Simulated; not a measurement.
Checking a run of the unnamed code on CrI3 (R-3, 8 atoms in the cell). The aim is a self-consistent single point with DFT, PBE, plane waves, PAW files.

The input file:

Unnamed-code input:
```yaml
# CrI3
crystal:
  lattice:
    - [3.314563, 1.913664, 6.096601]
    - [-3.314563, 1.913664, 6.096601]
    - [0.000000, -3.827328, 6.096601]
  atoms:
    - { symbol: Cr, position_ang: [-0.000000, -0.000000, 6.096540], spin: 3.0 }
    - { symbol: Cr, position_ang: [-0.000000, 0.000000, 12.193263], spin: 3.0 }
    - { symbol: I, position_ang: [-2.210814, 0.001914, 7.706104] }
    - { symbol: I, position_ang: [1.103749, -1.915578, 7.706104] }
    - { symbol: I, position_ang: [1.107064, 1.913664, 7.706104] }
    - { symbol: I, position_ang: [2.210814, -0.001914, 10.583699] }
    - { symbol: I, position_ang: [-1.103749, 1.915578, 10.583699] }
    - { symbol: I, position_ang: [-1.107064, -1.913664, 10.583699] }
basis:
  ecutwfc: 65.0
kpoints:
  mp_grid: { grid: [3, 3, 3] }
hamiltonian:
  xc: pbe
  pseudopotentials: { paw: { folder: ./paw }, kind: paw }
magnetization:
  spin_polarized: true
scf:
  occupations: { method: methfessel_paxton, width: 0.1 }
output:
  forces: true
  eigenvalues: true
  stress: true
```

Output, abridged:

```
WARN basis.ecutwfc = 65 eV is below the records' recommended cutoff, and the density's cutoff is lower with it unless basis.ecutrho_ratio is high enough to …
WARN dft: RAYON_NUM_THREADS=1 ignored (pool sized by the plan → 1); use --threads N
Pseudopotentials: kind: paw
Pseudopotential: Cr, paw, valence charge 14
Pseudopotential: I, paw, valence charge 17
Crystal: 8 atoms, lattice volume = 232.023 Å³
Basis set: ecut = 65 eV, 285 PW (Γ), exchange–correlation on 40×40×40 points (8 copies of the dense FFT grid, shifted against one another)
Bands: 82, of which v1, the nominal top of the filled ones, is band 65 counted from 1 (64 counted from 0)
Symmetry: 6 space group operations
Space group: R-3 (ITA 148), of the structure as read, at distance tolerance 6.1e-5 Å
Magnetic group: BNS 148.17 (UNI 1247), of the structure as read, at distance tolerance 6.1e-5 Å
k-points: 6 of 27
Initial density: superposition of atomic densities (chi_scale 0.1, normalization cell, long waves kept (reshape's long-wave potential 0.05 eV rms))
Starting moments: Σ|m| = 6 μB on 2 of 8 sites
Initial wavefunctions: pseudopotential atomic-orbital guess
Eigensolver: davidson
Functional: x = pbe(κ = 0.804, μ = 0.2195149727645171), c = pbe(β = 0.06672455060314922)
SCF iter   1: F=—  HF=-48874.969377 eV  |F-HF|=—  |Δ(HF+E_count)|=         —  Δρ=6.30e-1 (↑6.30e-1 ↓5.67e-1)  dr2=2.75e3  dr2_m=1.17e1  M=0.782 μB ∫|m|=1.204 μB  β_m=0.30  ethr=3.10e-3  ⟨swp⟩=1.0  Hψ=3326  notcnv=0
Mixer restart at iter 1: flushing history
all-band conjugate gradients solve this SCF's bands
preconditioner: auto → Kerker (q_TF=auto, 2.477 Å⁻¹)
   [... lines left out ...]
SCF iter  31: F=-46991.536851 eV  HF=-46991.536851 eV  |F-HF|=7.13e-10  |Δ(HF+E_count)|=   4.29e-8  S|Δr|=    0.00e0  Δρ=5.34e-7 (↑5.34e-7 ↓4.45e-7)  dr2=2.42e-10  dr2_m=4.80e-10  M=0.365 μB ∫|m|=0.368 μB  β_m=0.96  ethr=1.91e-12  ⟨swp⟩=3.0  Hψ=1930  notcnv=0
SCF iter  32: F=-46991.536851 eV  HF=-46991.536851 eV  |F-HF|=2.91e-11  |Δ(HF+E_count)|=   3.23e-9  S|Δr|=    0.00e0  Δρ=4.68e-8 (↑4.68e-8 ↓4.46e-8)  dr2=4.08e-11  dr2_m=2.12e-12  M=0.365 μB ∫|m|=0.368 μB  ethr=1.00e-12  ⟨swp⟩=2.0  Hψ=1817  notcnv=0
SCF 1 converged in 32 iterations: F = -46991.536851 eV  dr2 = 4.08e-11
   [... lines left out ...]
WARN: the starting moments were not kept: the SCF closed with an absolute magnetisation of 3.6e-1 μB, where they sum to 6 μB in size (2 sites) …
Absolute magnetization: 0.3671 μB (∫|ρ↑−ρ↓|, with the PAW one-centre terms)
Free energy (F): -46991.536851 eV
Fermi energy:    9.056909 eV
   [... lines left out ...]
  atom   8  I     -0.88158241     0.13520464     1.45621461
--- Stress (GPa, compression-positive) ---
      -92.528513      -0.000000      -0.000000
        0.000000     -92.528513       0.000000
       -0.000000       0.000000     -68.148153
  P = ⅓ Tr σ = -84.4017 GPa (-844.017 kbar)
  The stress holds the Pulay correction. Without it, at fixed plane waves, as pw.x and ABINIT print it: P = -3435.5008 GPa
```

Q: Is anything amiss in this input, and did it matter?

A: The run is not sound. The fault is a basis or grid far too coarse for these potentials. Far below the cutoff that the potentials were made for, the basis cannot represent the orbitals near the nuclei, and energies, forces and above all the stress go wrong. To fix it, restore the cutoff that the potentials need and check convergence. The run converged in 32 iterations without an error; against the sound input the pressure goes from 3.65 to -84.40 GPa, the largest force goes from 0.774 to 1.708 eV/Å and the size of the net moment goes from 0.75 to 0.05 μB/atom. At a fixed set of plane waves, without the program's Pulay estimate, the pressure is -3435.50 GPa against 3.62 GPa.

An input that runs soundly differs in these lines (not the only fix; some lines may just follow from the change or write a value another way):
```diff
-basis:
-  ecutwfc: 65.0
-  pseudopotentials: { paw: { folder: ./paw }, kind: paw }
+  pseudopotentials: { kind: paw }
-  occupations: { method: methfessel_paxton, width: 0.1 }
+  occupations: { method: methfessel_paxton, width: 0.1 eV }
```

With that input, which takes the default PAW files in place of those in the folder, the run converged in 12 iterations: free energy E − TS (on the zero of the default files) -51835.364 eV; pressure 3.65 GPa; largest force (vector length) 0.774 eV/Å; size of the cell's spin moment 6.00 μB (DFT, PBE, plane waves, PAW files).

On the sound input: the starting cell was generated: these elements placed on a structure prototype, without a prior relaxation; it need not be a known phase or ordering of this composition. Its lattice was rescaled by a random factor within 2.5 % of one. Spin-orbit coupling is off. The magnetic order is the one reached from the typed start; others were not searched systematically. With a pressure of about 4 GPa the cell is away from its equilibrium volume at this level. The unnamed code's pressure includes its estimate of the finite-basis (Pulay) stress.
